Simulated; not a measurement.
Given:

```yaml
crystal:
  lattice:
    - [0.00000, 3.02213, 3.02213]
    - [3.02213, 0.00000, 3.02213]
    - [3.02213, 3.02213, 0.00000]
  atoms:
    - { symbol: Mg, position: [0.25000, 0.25000, 0.25000] }
    - { symbol: Mg, position: [0.75000, 0.75000, 0.75000] }
    - { symbol: Si, position: [0.00000, 0.00000, 0.00000] }
```

Calculation: PBEsol with spin-orbit coupling, rigid bands (plane waves, PAW). Condition of this run: hydrostatic pressure 10 GPa (the target of the relaxation). Cell: cell and atoms relaxed with PBEsol, then loaded as said.

Problem. Is this a good metal at this level?

Solution. No gap shows at this level, but r2SCAN opens one on the same cell, so the missing gap may be the functional's error (that test had no spin-orbit coupling). N(E_F) = 0.129 states/eV a cell at 300 K and the Drude plasma energy along the best axis is 0.65 eV, against 9 to 13 eV for Cu, Ag and Al at such levels.
